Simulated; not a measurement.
Antifluorite K₂Te, treated with r²SCAN+rVV10 (plane waves, PAW).

Numerical settings: plane-wave cutoff 560 eV, 8×8×8 k mesh, Fermi–Dirac smearing 0.01 eV, scalar-relativistic PAW data made under PBE.

Cell (relaxed at this level):

```
K2Te
1.0
    0.00000     4.06017     4.06017
    4.06017     0.00000     4.06017
    4.06017     4.06017     0.00000
K Te
2 1
Direct
  0.25000   0.25000   0.25000
  0.75000   0.75000   0.75000
  0.00000   0.00000   0.00000
```

Question: Predict the bulk modulus, band gap, smallest direct gap on the k points sampled and pressure derivative B′ of the bulk modulus.

Answer: 
* **bulk modulus**: 15.1 GPa
* **band gap**: 2.54 eV
* **smallest direct gap on the k points sampled**: 2.60 eV
* **pressure derivative B′ of the bulk modulus**: 4.4

Note: the relaxation could not lower the start's symmetry, so the cell can be a saddle point above a distorted one.

Spin–orbit coupling is not included; with these elements it can move the gap by several tenths of an eV or more.

Static lattice: no zero-point or thermal effects.

Cost on a shared machine: very roughly 100 core-seconds.

The program is an electronic-structure code.
